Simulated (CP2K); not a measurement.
Worked example: self-consistent single point of Hf (P-3m1, 2 atoms in the cell) in CP2K.

Method: CP2K with PBE, GPW, TZVP-MOLOPT-SR-GTH basis, GTH-PBE potentials (GTH_POTENTIALS).

```yaml
crystal:
  lattice:
    - [3.20595, 0.00000, 0.00000]
    - [-1.60298, 2.77643, 0.00000]
    - [0.00000, 0.00000, 5.07525]
  atoms:
    - { symbol: Hf, position: [0.33333, 0.66667, 0.25985] }
    - { symbol: Hf, position: [0.66667, 0.33333, 0.75000] }
```

Reference input (self-consistent single point, DFT PBE, GPW, TZVP-MOLOPT-SR-GTH basis, GTH-PBE potentials (GTH_POTENTIALS)): CUTOFF = 500 Ry; REL_CUTOFF = 60 Ry; SMEAR/METHOD = FERMI_DIRAC; ELECTRONIC_TEMPERATURE = 1160.45 K; KPOINTS/SCHEME = MONKHORST-PACK 6 6 3; GAMMA_CENTERED = T; XC_FUNCTIONAL = PBE; Hf/BASIS_SET = TZVP-MOLOPT-SR-GTH-q12; Hf/POTENTIAL = GTH-PBE-q12; METHOD = GPW; EPS_DEFAULT = 1e-10; NGRIDS = 5. This run's input differs from it in these lines:

```diff
@@ -22,3 +22,3 @@
       SCF_GUESS ATOMIC
-      EPS_SCF 1E-7
+      EPS_SCF 1E-12
       MAX_SCF 100
```

Output (repeated stretches shortened):

```
 SCF WAVEFUNCTION OPTIMIZATION

  Step     Update method      Time    Convergence         Total energy    Change
     1 NoMix/Diag. 0.20E+00      -     2.90805377       -99.0961321429 -9.91E+01
     2 Broy./Diag. 0.20E+00      -     0.03062288       -99.1343290593 -3.82E-02
     3 Broy./Diag. 0.20E+00      -     0.09165493       -98.6690249144  4.65E-01
     4 Broy./Diag. 0.20E+00      -     0.01129014       -98.4487652196  2.20E-01
     5 Broy./Diag. 0.20E+00      -     0.00468241       -98.4696590028 -2.09E-02
     6 Broy./Diag. 0.20E+00      -     0.00806412       -98.4955364799 -2.59E-02
   [... 90 lines left out ...]
    97 Broy./Diag. 0.20E+00      -     2.1754E-11       -98.5060043585  7.11E-14
    98 Broy./Diag. 0.20E+00      -     3.7029E-11       -98.5060043585 -4.26E-13
    99 Broy./Diag. 0.20E+00      -     2.6665E-11       -98.5060043585  4.41E-13
   100 Broy./Diag. 0.20E+00      -     9.4040E-12       -98.5060043585 -2.84E-14
  Leaving inner SCF loop after reaching   100 steps.

  Overlap energy of the core charge distribution:               0.00000000001528
  Self energy of the core charge distribution:               -145.07732148370874
  Core Hamiltonian energy:                                     30.72516612184044
  Hartree energy:                                              27.97424002518121
   [... lines left out ...]
  Fermi energy:                                                 0.37941034755209
  Total energy:                                               -98.50600435849421
   [... lines left out ...]
 *  /   \                                                                      *
 * [ABORT]                                                                     *
 *  \___/     SCF run NOT converged. To continue the calculation regardless,   *
 *    |             please set the keyword IGNORE_CONVERGENCE_FAILURE.         *
 *  O/|                                                                        *
 * /| |                                                                        *
 * / \                                                            qs_scf.F:702 *
 *******************************************************************************

 ===== Routine Calling Stack =====

            4 scf_env_do_scf
            3 qs_energies
            2 qs_forces
            1 CP2K
Abort(1) on node 0 (rank 0 in comm 0): application called MPI_Abort(MPI_COMM_WORLD, 1) - process 0
```

The run ended unconverged after 100 iterations. 

The starting cell has typed, rounded lattice constants, without a prior relaxation at this level. Its lattice was rescaled by up to half a per cent. One atom was moved a little off its site on purpose. Values carry the incompleteness of an atom-centred basis.

Cost on one core of a shared machine: roughly 5 min.
